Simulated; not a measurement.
For Al12W (Im-3, No. 204), PBEsol (PAW) gives:

```
Quantity                       Result
---------------------  --------------
lattice constant a            7.538 Å
bulk modulus B0              96.9 GPa
cohesive energy          4.29 eV/atom
enthalpy of formation  -0.069 eV/atom
```

Problem. What does r²SCAN-D4 (plane waves, PAW) give for the same quantities?

Solution. 
- lattice constant a: 7.511 Å (shrinks by 0.4 %)
- bulk modulus: 99.4 GPa (rises by 2.6 %)
- cohesive energy: 4.12 eV/atom (decreases by 0.17 eV/atom)
- formation enthalpy: -0.061 eV/atom (moves by +0.008 eV/atom)

Changes are worked out from the printed values.

Unless a cell is named, each level is at its own relaxed cell (PBEsol 16.47, r²SCAN-D4 16.30 Å³/atom).

Levels without +SOC leave out spin–orbit coupling, which shifts energies and cells of such heavy elements.

The program's density-functional and Hartree–Fock values are scalar-relativistic unless marked +SOC, with PAW data made under PBE.
